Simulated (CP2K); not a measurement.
Checking a run of CP2K on LiY₃ (I4/mmm, 4 atoms in the cell). The aim is a self-consistent single point with DFT PBEsol, GPW, DZVP-MOLOPT-SR-GTH basis, GTH-PBE potentials (GTH_POTENTIALS).

Cell that was meant: a = 6.3869 Å, b = 6.3869 Å, c = 6.3869 Å, α = 135.80°, β = 135.80°, γ = 64.30°.

Part of the input:

```
    &END MGRID
    &SCF
      SCF_GUESS ATOMIC
      EPS_SCF 0.01
      MAX_SCF 100
      ADDED_MOS 7
      &DIAGONALIZATION
```

Log, with long lists cut:

```
 GLOBAL| Method name                                                        CP2K
   [... lines left out ...]
                           36                36.000                        1.000

 Number of electrons:                                                         36
 Number of occupied orbitals:                                                 18
 Number of molecular orbitals:                                                25

 Number of orbital functions:                                                 84
 Number of independent orbital functions:                                     84
 SCF WAVEFUNCTION OPTIMIZATION

  Step     Update method      Time    Convergence         Total energy    Change
     1 NoMix/Diag. 0.20E+00      -     1.49242389      -122.8078852794 -1.23E+02
     2 Broy./Diag. 0.20E+00      -     0.02771614      -122.6922564917  1.16E-01
     3 Broy./Diag. 0.20E+00      -     0.02319601      -122.4464502366  2.46E-01
     4 Broy./Diag. 0.20E+00      -     0.01476970      -122.1835201630  2.63E-01
     5 Broy./Diag. 0.20E+00      -     0.00352148      -122.0772418070  1.06E-01
  *** SCF run converged in     5 steps ***

  Overlap energy of the core charge distribution:               0.00000000000000
  Self energy of the core charge distribution:               -221.92694210737076
  Core Hamiltonian energy:                                     47.32745148835557
  Hartree energy:                                              69.19343951320951
  Exchange-correlation energy:                                -16.66288571965523
  Electronic entropic energy:                                  -0.00832952352368
  Fermi energy:                                                 0.21935768186060

  Total energy:                                              -122.07724180703528
  Total energy (extrapolated to T->0):                       -122.07307704527344

   [... lines left out ...]
 STRESS|                        x                   y                   z
 STRESS|      x       -2.50787496806E+04  -2.58688110926E+03   2.08256482019E+00
 STRESS|      y       -2.58688110926E+03  -2.25884904236E+04   1.28931740780E+00
 STRESS|      z        2.08256482019E+00   1.28931740780E+00  -2.09610825539E+04
 STRESS| 1/3 Trace                                            -2.28761075527E+04
```

Question: Can these results be used? Check the input.

Answer: The closing energy and the pressure can be used, but not the total energy printed in the SCF part. The input holds a convergence threshold that is too loose, which can do harm: a loop that stops early leaves an energy error of second order in the density error, but errors of first order in forces and stress. The run stopped after 5 iterations, while the total energy was still changing strongly: the SCF part ends at -122.0772 hartree, against -122.1132 hartree with the sound input. The closing ENERGY| line (among the lines left out) gives -122.1132 hartree. This free energy is nearly the same as with the sound input (within 1 meV/atom), and the pressure hardly changes (-2.27 to -2.29 GPa).

The sound input it was made from differs as follows (other fixes are possible):
```diff
-      EPS_SCF 0.01
+      EPS_SCF 1E-7
```

With that input, the run converged in 15 iterations: free energy E − TS -3322.8683 eV; Fermi level (on the code's own zero) 5.97 eV; pressure -2.27 GPa (DFT PBEsol, GPW, DZVP-MOLOPT-SR-GTH basis, GTH-PBE potentials (GTH_POTENTIALS)).

On the sound input: the starting cell comes from a database of computed structures (which also holds hypothetical and non-ambient phases and stackings), without a prior relaxation at this level. Its lattice was rescaled by a random factor within 2.5 % of one. Values carry the incompleteness of an atom-centred basis. The potentials were made for another functional than the one used.
